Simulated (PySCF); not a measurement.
PySCF 2.14.0, HF/def2-svp: C1N[C@@H]2C[C@H]1C[SiH2]2, 18 atoms. The geometry is a generated start, not checked to be a minimum at this level.

- task: energy
- method: hf
- basis: def2-svp
- mol.max_memory: 7000 MB
- mf.init_guess: minao (default)
- mf.DIIS: CDIIS (default)
- mf.diis_space: 8 (default)
- mf.conv_tol: 1e-09 (default)
- basis functions (reference run): 157

```xyz
18

C     -1.3829     0.2915    -0.7246
N     -0.6793    -0.9243    -1.2076
C      0.3290    -1.2501    -0.1705
C     -0.3129    -0.7170     1.1171
C     -0.6704     0.6748     0.5833
C      0.6760     1.4198     0.3085
Si     1.8417     0.0366    -0.4746
H     -1.3529     1.0887    -1.4738
H     -2.4323     0.0438    -0.5262
H     -1.3581    -1.6851    -1.2616
H      0.6700    -2.2873    -0.1635
H     -1.2045    -1.2908     1.3969
H      0.3681    -0.6817     1.9746
H     -1.3141     1.2519     1.2529
H      1.1369     1.7588     1.2413
H      0.5590     2.2556    -0.3866
H      2.9866    -0.2617     0.4268
H      2.1400     0.2766    -1.9123
```

The reference run uses exact four-centre integrals. One run each, on a shared machine, so no times are given.

Measured:

| setting | energy against the reference |
|---|---|
| COSX exchange (sgx_fit, pjs) with fitted J, mf.with_df.grids_level_i = 1, mf.with_df.grids_level_f = 3 | −0.28 meV/atom |
| COSX exchange (sgx_fit, pjs) with fitted J, mf.with_df.grids_level_i = 1, mf.with_df.grids_level_f = 2 (default) | −0.28 meV/atom |

Question: How far does the result lie from the reference with COSX exchange (sgx_fit, pjs) with fitted J, mf.with_df.grids_level_i = 1, mf.with_df.grids_level_f = 1?

Answer: energy against the reference: −0.21 meV/atom. Total energies are compared; such shifts often cancel in part in energy differences. sgx_fit (COSX, pjs=True) fits J as well, so its difference is the sum of the grid's shift in exchange and the fit's in Coulomb.
